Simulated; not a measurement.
Related cells compared by their band gap.

Cell A: BaF2 (fluorite, Fm-3m), 3 atoms in the cell, k-point mesh 10×10×10 on the run's own vectors.
BaF2 is modelled in the cubic space group Fm-3m (No. 225), the fluorite structure, Pearson symbol cF12. Cell: a = 6.245 Å, b = 6.245 Å, c = 6.245 Å, α = 90.00°, β = 90.00°, γ = 90.00°. Ba on 4a is coordinated by 8 F at 2.704 Å (cubic). F on 8c is coordinated by 4 Ba at 2.704 Å (tetrahedral). (Neighbours: up to the widest gap in distance over summed covalent radii, below 1.35, at either atom; cation-cation and far metal-metal contacts left out.)
(The calculation used a cell of 3 atoms; values per cell refer to that cell.)

Cell B: SrF2 (fluorite, Fm-3m), 3 atoms in the cell, k-point mesh 10×10×10 on the run's own vectors.
SrF2 is modelled in the cubic space group Fm-3m (No. 225), the fluorite structure, Pearson symbol cF12. Cell: a = b = c = 5.8573 Å, α = β = γ = 90.00°. Sr on 4a is coordinated by 8 F at 2.536 Å (cubic). F on 8c has 4 Sr at 2.536 Å (tetrahedral). (Neighbours: up to the widest gap in distance over summed covalent radii, below 1.35, at either atom; cation-cation and far metal-metal contacts left out.)
(The calculation used a cell of 3 atoms; values per cell refer to that cell.)

All numbers come from an electronic-structure code, plane waves with PAW, its PAW set soft_1, cutoff 420 eV, 500 eV for r2SCAN. The structures are at rest with PBE; other levels are single points on them. HSE06 runs on coarser k-point meshes, which give the PBE gaps of the finer ones within 0.03 eV. Neutral cells; Fermi-Dirac smearing of at most 0.05 eV in the solids, energies taken to zero width. The lattices are those relaxed with PBE, so at other levels the solids can be strained, which adds to the spread. The runs are scalar-relativistic, without spin-orbit coupling. A dispersion term ran beside these levels; it doesn't touch the electrons. Gaps are highest filled to lowest empty Kohn-Sham level on the run's k-point mesh, states of defects and surfaces included; edges off the mesh make the true gap smaller, and under 0.08 eV counts as none; a gap is called direct where the least direct separation is within 0.02 eV of it.

Question: Give the band gap (eV) at the level r2SCAN, cell by cell.

Answer: 
| system | r2SCAN |
|---|---|
| A | 7.32 (indirect) |
| B | 7.42 (indirect) |

With r2SCAN the value of B exceeds that of A by 0.1 eV.

Question: How do the other levels compare?

Answer: 
```tsv
system	PBE	HSE06
A	6.73 (indirect)	8.67
B	6.78 (indirect)	8.82
```

With PBE the value differs by no more than 0.05 eV between the cells. With HSE06 the value of B exceeds that of A by 0.15 eV.
